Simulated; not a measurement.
Start from TiS₂ in the CdI2 type structure (space group P-3m1, No. 164; a = 3.2972 Å, c = 5.3370 Å; layered, stacked along the Cartesian z axis; relaxed with 0.1 eV smearing). Axes: x lies along a and z along c of the hexagonal cell, and b = (-1.6486, 2.8555, 0.0) Å. In fractional coordinates of the base, Ti sits at (0.0, 0.0, 0.0) and S at (0.3333, 0.6667, 0.2690) and (0.6667, 0.3333, 0.7310).

Method: PBEsol-D3(BJ) (PAW; 420 eV plane waves; no SOC).

Now apply this change: the cell is compressed by 3.20 % along y with no lateral relaxation, atoms relaxed at fixed cell.

Q: Predict the stress tensor and what it implies for the stiffness.

A: Stress of the strained cell less that of the base (GPa, compression positive):
```
    1.1     0.0     0.0
    0.0     5.5     0.4
    0.0     0.4     0.7
```

Then −Δσ_ii/ε with ε = -0.0320 gives secant stiffness values (nonlinear terms included at this strain): C22 ≈ 171 GPa, C12 ≈ 33 GPa and C23 ≈ 22 GPa.

As a check, the harmonic strain energy −½ V₀ Δσ:ε is 9.2 meV/atom; the computed energy rise is 8.9 meV/atom.

No phonon test of stability was made. The final runs are not spin-polarised.
